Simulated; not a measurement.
Antifluorite Na₂O, treated with PBE0-D3(BJ) (plane waves, PAW).

Run with plane-wave cutoff 460 eV, 8×8×8 k mesh, Fermi–Dirac smearing 0.01 eV, scalar-relativistic PAW data made under PBE.

Computed at the level's own relaxed cell.

```yaml
crystal:
  lattice:
    - [0.00000, 2.69923, 2.69923]
    - [2.69923, 0.00000, 2.69923]
    - [2.69923, 2.69923, 0.00000]
  atoms:
    - { symbol: Na, position: [0.25000, 0.25000, 0.25000] }
    - { symbol: Na, position: [0.75000, 0.75000, 0.75000] }
    - { symbol: O, position: [0.00000, 0.00000, 0.00000] }
```

List the 11 lowest band energies at Γ above −25 eV (eV, relative to the valence band maximum), grouping those that round alike.

At Γ: -23.72 (×3), -23.47 (×3), -16.17, 0.00 (×3), 4.46.

Note: the run warned that its exchange threshold was loose for the stress.
